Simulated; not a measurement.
Input:

```xyz
4
Lattice="3.3010 0.0000 0.0000 0.0000 5.6003 0.0000 0.0000 0.0000 3.6237" Properties=species:S:1:pos:R:3 pbc="T T T"
Sn     0.0000     1.3591     1.9659
Sn     1.6505     4.2412     0.1541
O      0.0000     4.9100     2.5637
O      1.6505     0.6903     0.7519
```

These are r2SCAN, rigid bands (plane waves, PAW, scalar-relativistic) values and carry that method's errors. Condition of this run: functional r2SCAN on the same cell. How the cell was made: cell and atoms relaxed with PBEsol+d3bj.

Task: Predict the electron conductivity mass (n e² τ/σ) at 300 K, by direction if it differs.

Result: 0.153 (x), 0.42 (y), 0.58 (z) mₑ.

Task: What conductivity effective mass do dilute holes have at 300 K?

Result: 4.1 (x), 0.51 (y), 0.97 (z) mₑ.

Task: And the band gap?

Result: 1.38 eV at this level; semilocal functionals usually fall short of the measured gap.

Rigid bands, one relaxation time for all states, no polarons. Spin-orbit coupling is left out. Geometry: cell and atoms relaxed with PBEsol+D3(BJ).

SnO (Pmn2_1) is not the form stable at room temperature and pressure; it is a metastable, high-pressure, high- or low-temperature or hypothetical form.
